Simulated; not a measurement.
For fluorite HgF2, r²SCAN (PAW) gives:

```
Quantity                              Value
-----------------------------  ------------
lattice parameter a                 5.547 Å
bulk modulus                        106 GPa
cohesive energy                2.35 eV/atom
band gap at the measured cell       1.50 eV
```

### Question
What does HSE06 (plane waves, PAW) give for the same quantities?

### Answer

- lattice constant a: 5.565 Å (increases by 0.3 %)
- bulk modulus: 99.3 GPa (drops by 6.3 %)
- cohesive energy: 2.08 eV/atom (falls by 0.27 eV/atom)
- band gap at the measured cell: 2.90 eV (goes up by 1.40 eV)

Changes are worked out from the printed values.

Unless a cell is named, each level is at its own relaxed cell (r²SCAN 14.22, HSE06 14.36 Å³/atom).

Levels without +SOC leave out spin–orbit coupling, which shifts energies and cells of such heavy elements.

Spin–orbit coupling is included only where a level's name says +SOC; with heavier elements it mostly lowers gaps and can invert bands. Density-functional gaps are differences of (generalised) Kohn–Sham levels.

The program's density-functional and Hartree–Fock values are scalar-relativistic unless marked +SOC, with PAW data made under PBE.
